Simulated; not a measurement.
Input:

End structure of OH on the 1x1 (10-10) surface of wurtzite AlN (cut with top plane Al + N), one in a 2x1 cell, started at the site 'top N':

```xyz
34
Lattice="6.2605 0.0000 0.0000 0.0000 5.0182 0.0000 0.0000 0.0000 28.5000" Properties=species:S:1:pos:R:3 pbc="T T T"
Al     1.5651     5.1306     9.9987
Al     4.6954     5.1306     9.9987
N      1.5651     1.8725     9.7801
N      4.6954     1.8725     9.7801
Al     0.0000     2.4583    10.5518
Al     3.1303     2.4583    10.5518
N      0.0000     4.3731    10.6282
N      3.1303     4.3731    10.6282
Al     0.0000     5.0106    12.4874
Al     3.1303     5.0106    12.4874
N      0.0000     1.8946    12.4474
N      3.1303     1.8946    12.4474
Al     1.5651     2.4809    13.3250
Al     4.6954     2.4809    13.3250
N      1.5651     4.3993    13.3470
N      4.6954     4.3993    13.3470
Al     1.5641     4.9992    15.1652
Al     4.6964     5.0012    15.1628
N      1.5667     1.8919    15.1480
N      4.6938     1.8975    15.1571
Al     0.0123     2.4937    16.0381
Al     3.1180     2.4913    16.0447
N      0.0031     4.4038    16.0452
N      3.1271     4.4018    16.0432
Al    -0.0577     4.9999    17.9010
Al     3.1912     4.9923    17.8912
N      0.0050     1.8737    17.8565
N      3.1296     1.8691    17.8790
Al     1.5598     2.4442    18.8042
Al     4.7044     2.6033    18.5159
N      1.5672     4.3081    18.5129
N      4.6944     4.3731    18.7274
O      1.3788     6.9869    20.4586
H      2.0226     6.5247    21.0068
```

Model: 34-atom slab, 8.9 Å thick at the start under the adsorbate (thin: gaps and levels are the slab's own), 3x4x1 mesh, Fermi-Dirac 0.01 eV, dipole correction, single point; no symmetry held, on the structure that PBE left; spin-polarised, ending with about 1.0 μB a cell; orders that need a larger cell were not tried, no spin-orbit, no U, no dispersion correction. The program's check for a lower electronic state was not made.

A negative adsorption energy means that the adsorbate is more stable on the surface than in its reference.

Predict the change of the step from the bottom to the top vacuum level, against the clean slab from r2SCAN, at the PBE geometry and the start's symmetry.

0.58 eV

Give the adsorption energy against H2O(g) − ½ H2(g) at the same level at the level r2SCAN, at the PBE geometry and the start's symmetry.

-0.55 eV
